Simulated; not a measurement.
The reference is MoTe₂ in the 2H-MoS2 type structure (space group P6_3/mmc, No. 194; a = 3.497 Å, c = 13.697 Å; layered, stacked along the Cartesian z axis). Axes: x lies along a and z along c of the hexagonal cell.

The change: uniaxial strain ε_zz = −5.26 %, all other strain components held at zero, atoms relaxed at fixed cell.

Levels (PAW, earlier PAW set): PBE-D3(BJ) (420 eV, spin-orbit coupling left out); PBE+SOC (420 eV, spin-orbit coupling included).

The geometry is relaxed with PBE-D3(BJ).

| Item | Result |
|---|---|
| PBE-D3(BJ) gap character | absent |
| PBE-D3(BJ) band gap | zero |

With PBE+SOC at the same geometry, the gap character becomes indirect, from a point on the K–Γ line close to Γ, but not at it, to K–Γ (44 % along) (PBE-D3(BJ): absent); the band gap changes from zero to 0.06 eV.

Single points use the geometry relaxed with PBE-D3(BJ). The mesh was chosen for an insulator and is coarse for the gapless case. Differences between runs with and without spin-orbit coupling are approximate. With Te present, leaving out spin-orbit coupling can change the band edges. Whether these cells are dynamically stable was not tested. The runs without spin-orbit coupling are not spin-polarised. The D3 term's C6 switches between coordination references near this geometry, which can add small steps to energies. A zero or small gap of MoTe2 under uniaxial strain ε_zz = −5.26 % can be the functional's error rather than a property of the material.
